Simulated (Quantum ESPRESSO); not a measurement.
Checking a run of Quantum ESPRESSO on LaBPd3 (Pm-3m, 5 atoms in the cell). The aim is a self-consistent single point with DFT, LDA (PZ), plane waves, GBRV 1.5 ultrasoft (LDA) pseudopotentials.

Cell that was meant: a = 4.4174 Å, b = 4.4174 Å, c = 4.4174 Å, α = 90.00°, β = 90.00°, γ = 90.00°.

Part of the input:

```fortran
   A = 4.41742000,
   nat = 5,
   ntyp = 3,
   ecutwfc = 20,
   ecutrho = 160,
   occupations = 'smearing',
   smearing = 'cold',
   degauss = 0.0073499,
```

The program printed (abridged):

```
     G-vector sticks info
     --------------------
     sticks:   dense  smooth     PW     G-vecs:    dense   smooth      PW
   [... lines left out ...]
        k(    2) = (   0.0000000   0.0000000   0.1666667), wk =   0.0555556
        k(    3) = (   0.0000000   0.0000000   0.3333333), wk =   0.0555556
   [... 17 lines left out ...]

     Dense  grid:    19933 G-vectors     FFT dimensions: (  36,  36,  36)

     Smooth grid:     7075 G-vectors     FFT dimensions: (  24,  24,  24)

     Initial potential from superposition of free atoms

     starting charge      60.4711, renormalised to      62.0000

     negative rho (up, down):  2.802E-01 0.000E+00
     Self-consistent Calculation

     iteration #  1     ecut=    20.00 Ry     beta= 0.70

---- Real-time Memory Report at c_bands before calling an iterative solver
           228 MiB given to the printing process from OS
            39 MiB allocation reported by mallinfo(arena+hblkhd)
------------------

     negative rho (up, down):  2.423E-01 0.000E+00

     total energy              =    -645.65987912 Ry
     estimated scf accuracy    <      68.65102642 Ry

     iteration #  2     ecut=    20.00 Ry     beta= 0.70

   [... lines left out ...]
            61 MiB allocation reported by mallinfo(arena+hblkhd)
------------------

     negative rho (up, down):  3.399E-01 0.000E+00

     total energy              =    -701.78169270 Ry
     estimated scf accuracy    <          6.0E-09 Ry

     iteration # 24     ecut=    20.00 Ry     beta= 0.70

---- Real-time Memory Report at c_bands before calling an iterative solver
           257 MiB given to the printing process from OS
            61 MiB allocation reported by mallinfo(arena+hblkhd)
------------------

     negative rho (up, down):  3.399E-01 0.000E+00
     End of self-consistent calculation

     the Fermi energy is    15.4033 ev

!    total energy              =    -701.78169270 Ry
     estimated scf accuracy    <          3.1E-10 Ry
     smearing contrib. (-TS)   =      -0.00042211 Ry
     internal energy E=F+TS    =    -701.78127060 Ry

     convergence has been achieved in  24 iterations

     negative rho (up, down):  3.399E-01 0.000E+00

     Forces acting on atoms (cartesian axes, Ry/au):

     atom    1 type  1   force =     0.00000000    0.00000000    0.00000000
   [... zero for the other atoms too ...]

     Total force =     0.000000     Total SCF correction =     0.000000

     negative rho (up, down):  3.399E-01 0.000E+00
          total   stress  (Ry/bohr**3)                   (kbar)     P=    -3668.74
  -0.02493962   0.00000000   0.00000000        -3668.74        0.00        0.00
   0.00000000  -0.02493962   0.00000000            0.00    -3668.74        0.00
   0.00000000   0.00000000  -0.02493962            0.00        0.00    -3668.74

   JOB DONE.
```

Can these results be used? Check the input.

The run is not sound. The fault is an energy in the wrong unit. A bare number is read in the key's own unit, and eV, Ry (13.6 eV) and Ha (27.2 eV) lie far apart, so the setting ends up far from the one that was meant. To fix it, convert the value to the unit that the key expects. The run converged in 24 iterations without an error; against the sound input the free energy rises by 9.24 eV/atom and the pressure goes from -9.36 to -366.9 GPa.

An input that runs soundly differs in these lines (not the only fix; some lines may just follow from the change or write a value another way):
```diff
-   ecutwfc = 20,
-   ecutrho = 160,
+   ecutwfc = 40,
+   ecutrho = 320,
```

With that input, the run converged in 27 iterations: free energy E − TS -9594.4290 eV; Fermi level (on the code's own zero) 15.37 eV; pressure -9.36 GPa (DFT, LDA (PZ), plane waves, GBRV 1.5 ultrasoft (LDA) pseudopotentials).

On the sound input: the starting cell comes from a database of computed structures (which also holds hypothetical and non-ambient phases and stackings), without a prior relaxation at this level. Spin polarisation is off. With a pressure of about -9 GPa the cell is away from its equilibrium volume at this level.
